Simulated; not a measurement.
# By hand: energy to part SnCl2 (Pnma) into free SnCl2 molecules, per molecule

Subject: the energy to part SnCl2 (Pnma) into free SnCl2 molecules, per molecule. Reaction: SnCl2 (Pnma) → SnCl2 (gas).

SnCl2 (Pnma), 12 atoms in the cell. Conventional cell: a = 7.7452 Å, b = 4.3737 Å, c = 9.2445 Å, α = 90.00°, β = 90.00°, γ = 90.00°.

An isolated SnCl2 molecule (singlet) in a box of 15 × 11 × 14 Å.

Method: PAW, neutral cells at 0 K with nuclei at rest, on structures from PBE+D3(BJ). The program runs with its default PAW set. Other levels take these structures. The lattices are those relaxed with PBE+D3(BJ), so at other levels the solids can be strained. Spin-orbit coupling is left out.

Total energies of the cells in eV, at zero smearing width. They compare only within one column; the weights balance every element.

```
cell          atoms  weight     r2SCAN+D4
------------  -----  ------  ------------
SnCl2 (Pnma)     12      −1  -32837.54634
SnCl2 (gas)       3      +4   -8208.07863
```

r2SCAN+D4: − (-32837.54634) + 4 × (-8208.07863) = 5.232 eV; dividing by 4 gives 1.31 eV.

What follows from the r2SCAN+D4 value: Per mole of the reaction as written, 1.308 eV × 96.485 = 126.2 kJ.
